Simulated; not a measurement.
System: cubic perovskite SrHfO₃ (cubic high-temperature phase). Method: PBE (plane waves, PAW).

Run with plane-wave cutoff 520 eV, 8×8×8 k mesh, Fermi–Dirac smearing 0.01 eV, scalar-relativistic PAW data made under PBE.

Cell (measured lattice):

```cif
data_HfO3Sr
_chemical_formula_sum 'O3 Sr1 Hf1'
_space_group_name_H-M_alt 'P 1'
_space_group_IT_number 1
_cell_length_a 4.11380
_cell_length_b 4.11380
_cell_length_c 4.11380
_cell_angle_alpha 90.000
_cell_angle_beta 90.000
_cell_angle_gamma 90.000
loop_
_space_group_symop_operation_xyz
  'x, y, z'
loop_
_atom_site_label
_atom_site_type_symbol
_atom_site_fract_x
_atom_site_fract_y
_atom_site_fract_z
_atom_site_occupancy
O1 O 0.50000 0.00000 0.00000 1
O2 O 0.00000 0.50000 0.00000 1
O3 O 0.00000 0.00000 0.50000 1
Sr1 Sr 0.50000 0.50000 0.50000 1
Hf1 Hf 0.00000 0.00000 0.00000 1
```

Problem. Predict the band gap and smallest direct gap on the k points sampled.

Solution. 
band gap: 3.83 eV
smallest direct gap on the k points sampled: 4.01 eV

Note: held by symmetry at 0 K, a high-temperature phase can be a saddle point; cell and atoms aren't relaxed at this level (pressure 4.5 GPa).

Spin–orbit coupling is not included.

Static lattice: no zero-point or thermal effects.

The program is an electronic-structure code.
